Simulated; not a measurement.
Substrate model: beta-cristobalite SiO2(111) with single silanols, 2x2 cell, lowest Si atoms H-capped and held; cell 10.3 x 10.3 Å at 60°; in-plane lattice constant set by hand; about 7 Å thick over the host's atoms, 24 atoms held. Level of theory: PBE-D3(BJ) (plane waves to 420 eV, PAW). Sampling: 1x1x1 k points. The slab states were run without spin polarisation. No spin-orbit coupling. Results hold for this slab, coverage and mesh. No zero-point or entropy terms are included. Each state was relaxed from one prepared geometry.

One HBr a cell is brought to the surface left by an earlier step (HBr replaces an OH group, which becomes water), after H2O has left. Relaxed result near the molecule:

```
atom    x (Å)  y (Å)   z (Å)
------  -----  -----  ------
Si(12)  7.405  4.560   7.568
O(29)   5.932  5.228   7.503
O(36)   7.493  3.192   6.706
O(41)   8.513  5.650   7.129
H(49)   4.973  7.965   9.658
H(53)   3.030  4.663   9.750
Br(a0)  7.748  4.029   9.722
Br(c0)  4.790  5.912  11.037
H(c1)   5.917  5.164  10.463
```

Question: What is the adsorption energy against the free HBr and the slab before, and how much of it is dispersion?

Answer: -0.44 eV (negative: bound); the D3 term gives -0.20 eV of it. Its closest contacts to the rest of the cell: H(c1)...Br(a0) 2.28 Å, Br(c0)...H(49) 2.48 Å, Br(c0)...H(53) 2.51 Å.

The cristobalite slab is an idealised model of a hydroxylated silica surface, not a relaxed bulk phase.
